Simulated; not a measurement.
Consider InHO₂ (space group Pmn2_1, No. 31; a = 3.292 Å, b = 4.563 Å, c = 5.294 Å). Axes: x, y, z lie along a, b, c of the conventional cell.

Level of theory: plane-wave PAW DFT at the PBEsol level (unnamed code 420 eV), no spin-orbit coupling.

Perturbation: every lattice vector is stretched by 0.47 %, atoms relaxed at fixed cell.

Question: Predict the stress tensor and what it implies for the stiffness.

Answer: Stress of the strained cell less that of the base (GPa, compression positive):
```
  -1.92    0.00    0.00
   0.00   -1.71    0.00
   0.00    0.00   -1.84
```

Then B = −ΔP/(ΔV/V₀) with ΔV/V₀ = 0.0142 gives secant stiffness values (nonlinear terms included at this strain): B (at held cell shape, above the free-shape value) ≈ 129 GPa.

Whether these cells are dynamically stable was not tested.
